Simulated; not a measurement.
A 95-atom cell of N on the O site + N on the O site (second shell) + O vacancy in monoclinic HfO2, charge 0, off equilibrium (a step of a relaxation). Calculation: PBE, PAW (plane waves to 420 eV). 2×2×2 shifted k-points, no spin polarisation. The relaxation began from host sites, with small random moves.

```
95
Lattice="10.323 0.000 0.003 0.000 10.424 0.000 -1.800 0.000 10.552" Properties=species:S:1:pos:R:3 pbc="T T T"
Hf     1.232     0.225     1.105
Hf     0.746     2.252     3.843
Hf     3.598     2.740     1.479
Hf     3.083     5.053     4.345
O     -0.518     0.859     4.510
O      0.055     1.732     1.883
N      1.438     3.868     5.003
O      2.385     1.319     2.731
O      2.826     1.319     0.124
O      4.147     3.466     3.407
O      4.681     4.324     0.809
Hf     0.385     0.258     6.382
Hf    -0.104     2.390     9.018
Hf     2.558     2.838     6.769
Hf     2.109     4.969     9.441
O     -1.325     0.904     9.771
O     -0.884     1.721     7.150
O      0.500     3.874    10.538
O      0.965     3.948     7.843
O      1.464     1.248     8.089
N      1.951     1.315     5.420
O      3.337     3.509     8.737
O      3.864     4.346     6.142
Hf     1.193     5.520     1.008
Hf     0.789     7.604     3.756
Hf     3.483     8.039     1.550
Hf     2.994    10.248     4.212
O     -0.417     6.100     4.457
O      0.033     6.944     1.836
O      1.428     9.058     5.167
O      1.887     9.151     2.513
O      2.353     6.328     2.748
O      2.820     6.562     0.114
O      4.216     8.706     3.439
O      4.685     9.527     0.807
Hf     0.329     5.389     6.323
Hf    -0.099     7.607     8.983
Hf     2.579     8.042     6.830
Hf     2.130    10.192     9.450
O     -1.334     6.129     9.729
O     -0.860     6.913     7.110
O      0.542     9.079    10.434
O      1.006     9.160     7.796
O      1.485     6.482     8.047
O      1.926     6.596     5.382
O      3.337     8.711     8.723
O      3.777     9.527     6.092
Hf     6.426     0.187     1.077
Hf     5.924     2.410     3.744
Hf     8.615     2.828     1.540
Hf     8.197     4.969     4.170
O      4.754     0.877     4.475
O      5.240     1.684     1.828
O      6.608     3.872     5.162
O      7.039     3.936     2.501
O      7.506     1.269     2.764
O      7.995     1.343     0.126
O      9.391     3.491     3.437
O      9.861     4.299     0.814
Hf     5.487     0.220     6.371
Hf     5.037     2.381     9.005
Hf     7.744     2.816     6.827
Hf     7.274     4.988     9.449
O      3.853     0.883     9.770
O      4.284     1.737     7.116
O      5.708     3.873    10.439
O      6.165     3.941     7.803
O      6.619     1.268     8.032
O      7.057     1.352     5.390
O      8.488     3.505     8.720
O      8.924     4.346     6.087
Hf     6.398     5.445     1.093
Hf     5.955     7.617     3.737
Hf     8.629     8.046     1.544
Hf     8.153    10.176     4.194
O      4.786     6.132     4.509
O      5.196     6.926     1.839
O      6.578     9.080     5.165
O      7.046     9.152     2.507
O      7.533     6.473     2.756
O      7.998     6.552     0.127
O      9.381     8.695     3.447
O      9.833     9.534     0.807
Hf     5.542     5.452     6.407
Hf     5.046     7.591     9.011
Hf     7.753     8.053     6.813
Hf     7.295    10.201     9.450
O      3.842     6.101     9.757
O      4.305     6.933     7.117
O      5.712     9.072    10.420
O      6.153     9.159     7.789
O      6.654     6.481     8.060
O      7.095     6.565     5.388
O      8.489     8.709     8.725
O      8.936     9.524     6.073
```

Problem. Which atoms (counted from 1) feel the largest forces, and how much energy is released by the end of this relaxation?

Solution. 
```tsv
atom	Fx	Fy	Fz	size (eV/Å)
O10	-0.94	0.55	-0.59	1.24
N7	0.45	0.99	0.14	1.10
Hf14	-0.46	-0.47	-0.77	1.01
Hf3	0.60	-0.60	0.47	0.97
Hf4	-0.63	-0.64	0.28	0.94
Hf2	0.41	0.14	0.80	0.91
```
Relaxation lowers the energy by 0.59 eV.
